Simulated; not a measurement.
# Point defect Si on the Zr site + O vacancy in metastable polar orthorhombic ZrO2

Level of theory: PBE, PAW (plane waves to 420 eV). Cell: 96 sites, 2×2×2 repeats of a cell of 12 atoms; final energies on a 2×2×2 shifted mesh. Sites at the start: the Zr site; O(1) 2.04 Å away. Charged cells carry a point-charge image correction with potential alignment at far atoms. Dielectric constants: PBE linear response of the host. These values are not converged in cell size to better than tenths of an eV.  Spin–orbit coupling is left out. Each state is the lowest found from its start.

Formation energies E_f are given with the Fermi level at the valence-band maximum. Chemical conditions: O-rich (Δμ(O) = 0.00 eV, Δμ(Zr) = -10.19 eV, Δμ(Si) = -8.35 eV, bounded by alpha cristobalite; only phases computed here count, gases as isolated molecules at 0 K); Zr-rich (Δμ(O) = -5.09 eV, Δμ(Zr) = 0.00 eV, Δμ(Si) = -1.00 eV, bounded by ZrSi2 (Cmcm); only phases computed here count, gases as isolated molecules at 0 K). Reference phases: O: O2 molecule in a box, Si: silicon, Zr: hcp Zr.

The name describes the start; the neighbours show where the atoms ended.

Charges with a result: +2, +1, 0. Others weren't obtained, and one of them could lie lower, also by skipping a charge.

```tsv
charge	moment (μB)	point group	largest move off a lattice site (Å)	neighbours of the last Si atom of the defect at the end (Å)	image correction with alignment (eV)	E_f, O-rich (eV)	E_f, Zr-rich (eV)
+2	not spin-polarised	C1	0.76	O 1.72, O 1.73, O 1.76, O 1.81, O 1.83	-0.38	1.47	-0.79
+1†	1.0	–	0.68	O 1.74, O 1.76, O 1.79, O 1.80, O 1.83	-0.24	–	–
0	not spin-polarised	C1	0.55	O 1.76, O 1.78, O 1.90, O 2.53, O 2.68	0.00	7.41	5.16
```

† Not settled in this cell, so no level is given: charge +1: carriers not clearly localised.

Point groups are those of the whole cell at tolerances of 0.03 and 0.1 Å ("near" where only the looser one holds); none is given for unsettled states.

Flagged in the runs: a host whose relaxation on this sampling wasn't shown to rest, a strain field that reaches the edge of the cell.

All states together cost roughly 5 core-hours.
